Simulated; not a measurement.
Consider a (001) superlattice of 4 unit cells of SrSnO3 and 4 of KNbO3 (both in the cubic perovskite type), in-plane lattice that of SrSnO3; the first cation plane of KNbO3 is replaced by that of SrSnO3, so both interfaces are alike; the cell holds Sr5O24Sn4Nb4K3 (SrSnO3 and KNbO3 held in this type, which need not be the stable form; untilted and non-polar, as the cell's symmetry holds it, where a distortion can lie lower).

These are PBE (plane waves to 420 eV, PAW) values and carry that method's errors. Spin–orbit coupling is left out; the runs are not spin-polarised. Its k-point mesh 9×9×1, Fermi–Dirac width 0.05 eV.

Q: Predict its period and gap.

A: 
* **period**: 32.52 Å
* **in-plane lattice vector**: 4.107 Å
* **strain of bulk KNbO3 held on this lattice, in plane and along the normal**: +2.00 %, then -0.73 %
* **PBE gap of the superlattice by band count**: none or nearly none, so that it is metallic at this level
* **band offsets**: not given, since the middle of a layer isn't like its bulk (the averaged potential bends, or planes rumple or pair)
